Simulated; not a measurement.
A 80-atom cell of Y on the In site in bixbyite In2O3, charge 0, off equilibrium (a step of a relaxation). Computed with PBE, PAW (plane waves to 420 eV). 2×2×2 Γ-centred k-points, no spin polarisation. The relaxation began from host sites, with small random moves.

```
80
Lattice="10.290 0.000 0.000 0.000 10.290 0.000 0.000 0.000 10.290" Properties=species:S:1:pos:R:3 pbc="T T T"
Y     -0.041     2.592     4.791
In     0.002     2.549     9.960
In     0.003     7.740     0.350
In     0.004     7.726     5.495
In     0.370     0.000     7.736
In     0.367     5.171     2.570
In     2.620     0.346     5.137
In     2.584     2.561     2.559
In     2.573     2.553     7.741
In     2.571     4.785     0.003
In     2.579     5.507     5.140
In     2.583     7.720     2.566
In     2.583     7.729     7.721
In     2.584     9.930     0.004
In     4.806     0.013     2.564
In     4.782     5.152     7.726
In     5.130     2.568     0.360
In     5.146     2.572     5.513
In     5.156     7.728     4.797
In     5.141     7.722     9.930
In     5.511     0.007     7.706
In     5.486     5.152     2.565
In     7.711     0.359    -0.008
In     7.700     2.649     2.564
In     7.686     2.594     7.755
In     7.693     4.816     5.163
In     7.715     5.505    -0.001
In     7.711     7.713     2.562
In     7.716     7.741     7.722
In     7.700     9.928     5.144
In     9.944    -0.014     2.542
In     9.945     5.171     7.740
O      1.149     1.567     6.371
O      1.156     3.551     1.205
O      1.136     6.771     3.930
O      1.142     8.688     9.081
O      1.278     1.101     3.546
O      1.213     3.983     8.694
O      1.211     6.286     6.733
O      1.230     9.152     1.587
O      1.598     1.199     9.186
O      1.622     3.953     3.956
O      1.586     6.352     1.139
O      1.590     9.101     6.292
O      3.571     1.189     1.119
O      3.538     3.941     6.279
O      3.538     6.348     9.161
O      3.580     9.075     3.999
O      3.959     1.134     6.750
O      3.950     4.024     1.583
O      3.950     6.295     3.559
O      3.949     9.156     8.694
O      4.035     1.600     3.931
O      4.009     3.540     9.076
O      3.989     6.735     6.340
O      4.027     8.693     1.212
O      6.262     1.598     9.087
O      6.250     3.566     3.944
O      6.275     6.741     1.203
O      6.271     8.675     6.365
O      6.381     1.142     1.591
O      6.334     4.030     6.751
O      6.355     6.285     8.694
O      6.359     9.151     3.534
O      6.742     1.210     6.277
O      6.722     3.949     1.113
O      6.740     6.354     4.015
O      6.732     9.083     9.162
O      8.683     1.153     3.967
O      8.693     3.935     9.163
O      8.709     6.349     6.299
O      8.688     9.085     1.126
O      9.064     1.153     8.691
O      9.005     4.087     3.476
O      9.098     6.293     1.583
O      9.097     9.163     6.741
O      9.161     1.589     1.222
O      9.115     3.601     6.405
O      9.152     6.747     9.083
O      9.140     8.710     3.937
```

Problem. Which atoms (counted from 1) feel the largest forces, and how much energy is released by the end of this relaxation?

Solution. 
```
atom     Fx     Fy     Fz  size (eV/Å)
----  -----  -----  -----  -----------
In24  -0.03  -0.81  -0.24         0.84
O74    0.36  -0.01   0.52         0.63
O69    0.04   0.60   0.07         0.61
Y1     0.29  -0.30  -0.07         0.43
O42   -0.26   0.11   0.27         0.39
O37   -0.36  -0.07  -0.11         0.38
```
Relaxation lowers the energy by 0.18 eV.
